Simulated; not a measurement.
Start of a relaxation of (CdS)6/(CdSe)6 zinc blende (001) superlattice on CdSe -2.0% (CdS and CdSe held in this type, which need not be the stable form):

```yaml
crystal:
  lattice:
    - [4.29403, 0.00000, 0.00000]
    - [0.00000, 4.29403, 0.00000]
    - [0.00000, 0.00000, 36.31561]
  atoms:
    - { symbol: Cd, position: [0.00000, 0.00000, 0.00000] }
    - { symbol: S, position: [0.50000, 0.00000, 0.04009] }
    - { symbol: Cd, position: [0.50000, 0.50000, 0.08018] }
    - { symbol: S, position: [0.00000, 0.50000, 0.12027] }
    - { symbol: Cd, position: [0.00000, 0.00000, 0.16036] }
    - { symbol: S, position: [0.50000, 0.00000, 0.20045] }
    - { symbol: Cd, position: [0.50000, 0.50000, 0.24054] }
    - { symbol: S, position: [0.00000, 0.50000, 0.28063] }
    - { symbol: Cd, position: [0.00000, 0.00000, 0.32073] }
    - { symbol: S, position: [0.50000, 0.00000, 0.36082] }
    - { symbol: Cd, position: [0.50000, 0.50000, 0.40091] }
    - { symbol: S, position: [0.00000, 0.50000, 0.44100] }
    - { symbol: Cd, position: [0.00000, 0.00000, 0.48109] }
    - { symbol: Se, position: [0.50000, 0.00000, 0.52433] }
    - { symbol: Cd, position: [0.50000, 0.50000, 0.56757] }
    - { symbol: Se, position: [0.00000, 0.50000, 0.61082] }
    - { symbol: Cd, position: [0.00000, 0.00000, 0.65406] }
    - { symbol: Se, position: [0.50000, 0.00000, 0.69730] }
    - { symbol: Cd, position: [0.50000, 0.50000, 0.74054] }
    - { symbol: Se, position: [0.00000, 0.50000, 0.78379] }
    - { symbol: Cd, position: [0.00000, 0.00000, 0.82703] }
    - { symbol: Se, position: [0.50000, 0.00000, 0.87027] }
    - { symbol: Cd, position: [0.50000, 0.50000, 0.91351] }
    - { symbol: Se, position: [0.00000, 0.50000, 0.95676] }
```

Computed with PBE (plane waves to 420 eV, PAW). Spin–orbit coupling is left out. Its k-point mesh 6×6×1, Fermi–Dirac width 0.01 eV.

Held fixed: cell quantities a, b, angles; free forces relaxed under 0.02 eV/Å.

Question: What does it relax into, and how much energy is released?

Answer: The energy falls by 0.027 eV, and the end has space group P-4m2, which the start had and the run cannot lower.

```yaml
crystal:
  lattice:
    - [4.29403, 0.00000, 0.00000]
    - [0.00000, 4.29403, 0.00000]
    - [0.00000, 0.00000, 36.23507]
  atoms:
    - { symbol: Cd, position: [0.00000, 0.00000, 0.00372] }
    - { symbol: S, position: [0.50000, 0.00000, 0.04334] }
    - { symbol: Cd, position: [0.50000, 0.50000, 0.08285] }
    - { symbol: S, position: [0.00000, 0.50000, 0.12228] }
    - { symbol: Cd, position: [0.00000, 0.00000, 0.16171] }
    - { symbol: S, position: [0.50000, 0.00000, 0.20113] }
    - { symbol: Cd, position: [0.50000, 0.50000, 0.24054] }
    - { symbol: S, position: [0.00000, 0.50000, 0.27996] }
    - { symbol: Cd, position: [0.00000, 0.00000, 0.31938] }
    - { symbol: S, position: [0.50000, 0.00000, 0.35880] }
    - { symbol: Cd, position: [0.50000, 0.50000, 0.39824] }
    - { symbol: S, position: [0.00000, 0.50000, 0.43775] }
    - { symbol: Cd, position: [0.00000, 0.00000, 0.47737] }
    - { symbol: Se, position: [0.50000, 0.00000, 0.52114] }
    - { symbol: Cd, position: [0.50000, 0.50000, 0.56493] }
    - { symbol: Se, position: [0.00000, 0.50000, 0.60882] }
    - { symbol: Cd, position: [0.00000, 0.00000, 0.65272] }
    - { symbol: Se, position: [0.50000, 0.00000, 0.69663] }
    - { symbol: Cd, position: [0.50000, 0.50000, 0.74054] }
    - { symbol: Se, position: [0.00000, 0.50000, 0.78446] }
    - { symbol: Cd, position: [0.00000, 0.00000, 0.82837] }
    - { symbol: Se, position: [0.50000, 0.00000, 0.87227] }
    - { symbol: Cd, position: [0.50000, 0.50000, 0.91615] }
    - { symbol: Se, position: [0.00000, 0.50000, 0.95995] }
```
